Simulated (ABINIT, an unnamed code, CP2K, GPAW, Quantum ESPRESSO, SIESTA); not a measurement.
a sheet of PtSe2 (3 atoms in the cell) computed with different codes at matched settings

Self-consistent single point, at a second geometry (atoms moved at random). First geometry:

```xyz
3
Lattice="3.6193 0.0000 0.0000 -1.8096 3.1344 0.0000 0.0000 0.0000 16.9820" Properties=species:S:1:pos:R:3 pbc="T T T"
Pt     0.0000     0.0000     8.4910
Se     0.0000     2.0896     9.9820
Se     1.8096     1.0448     7.0000
```

Second geometry:
```xyz
3
Lattice="3.6193 0.0000 0.0000 -1.8096 3.1344 0.0000 0.0000 0.0000 16.9820" Properties=species:S:1:pos:R:3 pbc="T T T"
Pt     0.0136    -0.0629     8.5260
Se    -0.0030     2.1100     9.9113
Se     1.7991     1.0873     7.0357
```

Shared settings, as the unnamed code writes them: kpoints.mp_grid.grid = 9 9 1; scf.occupations.method = gaussian; scf.occupations.width = 0.01 Ry. Potentials and cutoffs stand in the table.

```csv
code,model,ΔF from the first geometry (meV/atom),largest force (eV/Å),gap on the mesh (eV),cutoff
CP2K,"PBE, GPW, DZVP-MOLOPT-SR-GTH basis, GTH-PBE potentials (GTH_POTENTIALS)",3.7,1.718,0.966,grid 500 Ry
unnamed code,"PBE, PAW files",-2.4,1.601,0.916,default
Quantum ESPRESSO,"PBE, SSSP 1.1.2 efficiency (PBE) pseudopotentials",-2.8,1.601,0.913,40 Ry
GPAW,"PBE, GPAW PAW datasets PBE (gpaw-data 1.0.1)",-1.5,1.605,–,550 eV
SIESTA,"GGA PBE, numerical atomic orbitals DZP, PseudoDojo PBE standard norm-conserving potentials (rewritten from UPF to PSML)",24.3,1.955,0.988,grid 300 Ry
ABINIT,"PBE, PAW (JTH v2.0 PBE PAW)",0.6,1.652,0.890,21 Ha
```

Size of the force on each atom (eV/Å): Sizes of forces hide their directions.

| code | Pt1 | Se2 | Se3 |
|---|---|---|---|
| CP2K | 1.718 | 0.714 | 1.133 |
| unnamed code | 1.601 | 0.684 | 1.174 |
| Quantum ESPRESSO | 1.601 | 0.686 | 1.182 |
| GPAW | 1.605 | 0.678 | 1.160 |
| SIESTA | 1.955 | 0.973 | 0.995 |
| ABINIT | 1.652 | 0.691 | 1.147 |

A dash marks a value that a program does not give, or that is left out as unsure.

No gap is tabulated for GPAW: it is not read from that output, or partly filled or unconverged empty levels leave it unsure.

Gaps are read on the mesh.

On the unnamed code's run: spin-orbit coupling is off.

The spread over the programs that give each value: ΔF from the first geometry within 27.1 meV/atom; largest force within 0.354 eV/Å; gap on the mesh within 0.098 eV.

CP2K and SIESTA use small atom-centred bases, whose incompleteness enters pressures, forces and empty levels differently from a plane-wave cutoff. In the force vectors, CP2K (by 0.153) and SIESTA (by 0.707) lie more than 0.08 eV/Å from the median of the plane-wave programs.

The starting cell was generated: these elements placed on a structure prototype, without a prior relaxation; it need not be a known phase or ordering of this composition. Its lattice was rescaled in the plane by a random factor within 2.5 % of one. For this run, on top of that: atoms moved at random.

Left out of this page: FLEUR (with a known weakness of the program).

Keys are those of the unnamed code.
